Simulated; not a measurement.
The parent structure is KZnF₃ in the cubic perovskite structure (space group Pm-3m, No. 221).

```yaml
crystal:
  lattice:
    - [4.12746, 0.00000, 0.00000]
    - [0.00000, 4.12746, 0.00000]
    - [0.00000, 0.00000, 4.12746]
  atoms:
    - { symbol: K, position: [0.00000, 0.00000, 0.00000] }
    - { symbol: Zn, position: [0.50000, 0.50000, 0.50000] }
    - { symbol: F, position: [0.50000, 0.00000, 0.50000] }
    - { symbol: F, position: [0.00000, 0.50000, 0.50000] }
    - { symbol: F, position: [0.50000, 0.50000, 0.00000] }
```

Cartesian axes are those of the cell as printed.

Computed with PBE, scalar-relativistic without spin-orbit coupling.

One thing is altered: an isotropic linear strain of +3.00 %, atoms relaxed at fixed cell.

### Question
Predict the stress tensor and what it implies for the stiffness.

### Answer
Stress of the strained cell less that of the base (GPa, compression positive):
```
  -5.04    0.00    0.00
   0.00   -5.04    0.00
   0.00    0.00   -5.04
```

Then B = −ΔP/(ΔV/V₀) with ΔV/V₀ = 0.0927 gives secant stiffness values (nonlinear terms included at this strain): B ≈ 54 GPa.

As a check, the harmonic strain energy −½ V₀ Δσ:ε is 20 meV/atom; the computed energy rise is 22 meV/atom.

Whether these cells are dynamically stable was not tested. Many cubic perovskites are stable only at high temperature; tilts and polar distortions were not tested.
